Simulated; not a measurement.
Base system: W in the bcc (W type) structure (space group Im-3m, No. 229; a = 3.1839 Å; relaxed with 0.1 eV smearing). Axes: x, y, z lie along the cube axes.

Computed with PBE, PAW, 420 eV (scalar-relativistic without spin-orbit coupling), earlier PAW set.

It is then changed as follows: a pure shear with ε_yz = ε_zy = -0.0106; the atoms relax in the strained cell.

Q: Predict the stress tensor and what it implies for the stiffness.

A: Stress of the strained cell less that of the base (GPa, compression positive):
```
    0.1     0.0     0.0
    0.0     0.1     3.0
    0.0     3.0     0.1
```

Then −Δσ/γ with γ = 2ε = -0.0212 gives relaxed-ion elastic constants: C44 ≈ 141 GPa.

Stability against distortions was not tested. The final runs are not spin-polarised.
